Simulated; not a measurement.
Output of an unnamed-code run (abridged):

```
WARN basis.ecutwfc = 420 eV, the default
Pseudopotentials: kind: paw
Pseudopotential: Sr, paw, valence charge 10
Pseudopotential: F, paw, valence charge 7
Crystal: 3 atoms, lattice volume = 48.742 Å³
Basis set: ecut = 420 eV, 941 PW (Γ), exchange–correlation on 60×60×60 points (8 copies of the dense FFT grid, shifted against one another)
Bands: 16, of which v1, the nominal top of the filled ones, is band 12 counted from 1 (11 counted from 0)
Symmetry: 1 space group operations
Space group: P1 (ITA 1), of the structure as read, at distance tolerance 3.7e-5 Å
k-points: 172 of 343 (time reversal used)
PAW frozen core: Sr, regenerated for the run's functional, and the local potential with it
PAW frozen core: F, regenerated for the run's functional, and the local potential with it
Initial density: superposition of atomic densities (neutral atoms: chi_scale 0, normalization atom), corrected by the library's trained network
Initial wavefunctions: pseudopotential atomic-orbital guess
Eigensolver: davidson
Functional: x = pbesol(κ = 0.804, μ = 0.12345679012345678), c = pbesol(β = 0.046)
SCF iter   1: F=—  HF=-5099.304767 eV  |F-HF|=—  |Δ(HF+E_count)|=         —  Δρ=1.32e-2  dr2=5.38e-2  ethr=1.77e-3  ⟨swp⟩=6.8  Hψ=16506  notcnv=0  defer=180
all-band conjugate gradients solve this SCF's bands
preconditioner: auto → none
SCF iter   2: F=—  HF=-5099.293643 eV  |F-HF|=—  |Δ(HF+E_count)|=   1.11e-2  Δρ=6.96e-3  dr2=1.40e-2  ethr=2.24e-4  ⟨swp⟩=2.1  Hψ=6385  notcnv=0  defer=332
SCF iter   3: F=—  HF=-5099.289507 eV  |F-HF|=—  |Δ(HF+E_count)|=   4.14e-3  Δρ=5.81e-4  dr2=1.01e-4  ethr=5.82e-5  ⟨swp⟩=2.0  Hψ=4167  notcnv=0  defer=339
SCF iter   4: F=—  HF=-5099.289562 eV  |F-HF|=—  |Δ(HF+E_count)|=   5.52e-5  Δρ=1.65e-4  dr2=4.06e-6  ethr=4.21e-7  ⟨swp⟩=2.1  Hψ=4904  notcnv=0  defer=344
SCF iter   5: F=—  HF=-5099.289575 eV  |F-HF|=—  |Δ(HF+E_count)|=   1.29e-5  Δρ=1.22e-4  dr2=4.22e-6  ethr=1.69e-8  ⟨swp⟩=2.0  Hψ=4816  notcnv=0  defer=40
SCF iter   6: F=—  HF=-5099.289574 eV  |F-HF|=—  |Δ(HF+E_count)|=   1.16e-6  Δρ=4.02e-5  dr2=4.09e-7  ethr=1.69e-8  ⟨swp⟩=2.0  Hψ=4105  notcnv=0  defer=36
SCF iter   7: F=-5099.289574 eV  HF=-5099.289574 eV  |F-HF|=1.46e-9  |Δ(HF+E_count)|=   1.33e-7  Δρ=5.56e-6  dr2=5.02e-9  ethr=4.17e-10  ⟨swp⟩=8.2  Hψ=16183  notcnv=0
SCF 1 converged in 7 iterations: F = -5099.289574 eV  dr2 = 5.02e-9
SCF converged after 7 iterations
Free energy (F): -5099.289574 eV
Harris-Foulkes:  -5099.289574 eV  (|F-HF|=1.46e-9)
Internal energy: -5099.289574 eV  (E = F + TS)
E sigma→0 (E₀):  -5099.289574 eV
Fermi energy:    3.013594 eV
--- Per-component energies (eV) ---
  E_band       = -146.150345
  E_kinetic    = 659.784532
  E_local      = -1808.160551  (includes V_loc(G=0)·N_el)
  E_nonlocal   = 351.161646
  E_hartree    = 595.523217
  E_xc         = -330.692755
  E_vxc        = -366.635576  (∫ρ·V_xc dr)
  E_paw        = -3031.817999  (= ΣΔE_a)
  E_vpaw       = -173.353020  (= ΣTr[D̂ρ^β])
  E_aug_tail   = 0.004080  (compensation charges beyond the density's cutoff)
  E_ewald      = -1535.310976
  E_core_change = 0.219233  (= ΣΔE_core)
  E_smearing   = -0.000000  (= −TS)
  E_closure    = -0.000000  (closes the sum)
  Σ components = -5099.289574   (vs F -5099.289574, Δ=0.00e0)
--- Forces (eV/Å), atoms counted from 1 ---
  atom   1  Sr     0.13762863    -0.17002417     0.55356398
  atom   2  F     -0.19934549     0.23682812    -0.42298085
  atom   3  F      0.06172856    -0.06681145    -0.13056388
  max |Σ_I F_I| component: 1.93e-5 eV/Å
--- Stress (GPa, compression-positive) ---
       -0.286142       0.427616      -0.241966
        0.427616      -0.291858       0.148627
       -0.241966       0.148627      -0.657906
  P = ⅓ Tr σ = -0.4120 GPa (-4.120 kbar)
  The stress holds the Pulay correction. Without it, at fixed plane waves, as pw.x and ABINIT print it: P = -0.9408 GPa
--- Band table (eV; the first three rows and the last of 172) ---
  k-point 0: bands = ["-26.9699", "-16.2852", "-15.8711", "-8.9197", "-8.9187", "-8.8976", "1.2204", "1.2508", "1.3969", "2.8135", "2.8867", "2.9082", "9.7462", "13.0658", "13.1765", "15.2350"]
  k-point 1: bands = ["-26.9581", "-16.3118", "-15.9048", "-8.9500", "-8.9274", "-8.8604", "1.3079", "1.3707", "1.5522", "2.6811", "2.7857", "2.8265", "10.2296", "13.0751", "13.1667", "15.2250"]
  k-point 2: bands = ["-26.9314", "-16.3551", "-15.9989", "-8.9742", "-8.9640", "-8.7960", "1.5349", "1.5966", "1.9255", "2.3318", "2.6599", "2.6661", "11.2951", "13.0314", "13.2478", "14.7025"]
  k-point 171: bands = ["-26.9017", "-16.3511", "-16.1552", "-9.0447", "-8.9276", "-8.7508", "1.7108", "1.7510", "1.9758", "2.3881", "2.5616", "2.6891", "12.0579", "13.0417", "13.3719", "14.0705"]
```

The structure:

```xyz
3
Lattice="0.0000 2.8993 2.8993 2.8993 0.0000 2.8993 2.8993 2.8993 0.0000" Properties=species:S:1:pos:R:3 pbc="T T T"
Sr    -0.0421     0.0456    -0.1028
F      4.4120     4.2817     4.4362
F      1.4287     1.4713     1.4652
```

Task: Reconstruct the input of this run.

Result: Other spellings and defaults could give the same log, and not every line can be read from it. The input that was run (DFT, PBEsol, plane waves, default PAW files made with PBE):

Unnamed-code input:
```yaml
# SrF2
crystal:
  lattice:
    - [0.000000, 2.899285, 2.899285]
    - [2.899285, 0.000000, 2.899285]
    - [2.899285, 2.899285, 0.000000]
  atoms:
    - { symbol: Sr, position: [-0.002611, -0.032856, 0.018334] }
    - { symbol: F, position: [0.742587, 0.787525, 0.734226] }
    - { symbol: F, position: [0.260024, 0.245331, 0.247440] }
kpoints:
  mp_grid:
    grid: [7, 7, 7]
hamiltonian:
  xc: pbesol
  pseudopotentials:
    kind: paw
scf:
  occupations:
    method: fixed
output:
  forces: true
  eigenvalues: true
  stress: true
```

The starting cell comes from a database of computed structures (which also holds hypothetical and non-ambient phases and stackings), without a prior relaxation at this level. Its atoms were displaced at random from the sites of space group no. 225. The unnamed code's pressure includes its estimate of the finite-basis (Pulay) stress. Without the estimate this run gives -0.94 GPa.

The unnamed code is a quantum-chemistry and plane-wave program.
